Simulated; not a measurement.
**A computed series for hypothetical R-3m LuCuSe2: element substitutions**

Start from LuCuSe2 (space group R-3m, No. 166; a = 3.9951 Å, c = 18.4055 Å (hexagonal axes); a hypothetical phase, not in the database extracts checked).

Each row replaces one element on all its sites; cell and atoms are relaxed.

Level of theory: Kohn–Sham DFT with the PBE functional, run with PAW and 420 eV plane waves, no SOC.

```json
[
 {"change": "base", "band gap": "1.04 eV", "shortest interatomic distance": "2.719 Å", "c/a ratio": "4.607", "density": "7.76 g/cm³"},
 {"change": "Lu → Hf", "band gap": "zero", "shortest interatomic distance": "2.669 Å", "c/a ratio": "5.488", "density": "8.53 g/cm³"},
 {"change": "Cu → Co", "band gap": "0.64 eV", "shortest interatomic distance": "2.629 Å", "c/a ratio": "4.427", "density": "8.17 g/cm³"},
 {"change": "Se → Ge", "band gap": "zero", "shortest interatomic distance": "2.529 Å", "c/a ratio": "3.640", "density": "8.73 g/cm³"},
 {"change": "Cu → Hg", "band gap": "zero", "shortest interatomic distance": "2.827 Å", "c/a ratio": "5.430", "density": "8.28 g/cm³"}
]
```

Other magnetic orders, which the real material may have, were not ruled out. Whether these cells are dynamically stable was not tested. As relaxed here, HfCuSe2, LuCoSe2, LuCuGe2 and LuHgSe2 are hypothetical phases, not in the database extracts checked. Spin-polarised in the final run: LuCoSe2, run as a ferromagnet with 2 μB per formula unit; the other runs are not. The gap of LuCoSe2 joins edges of opposite spin (a spin-flip gap). An odd electron count without spin: HfCuSe2 and LuHgSe2. LuCuGe2 changed shape or symmetry markedly on relaxing and may have left the parent's structure type. HfCuSe2 has a high density of states at the Fermi level and may be magnetic at this level.
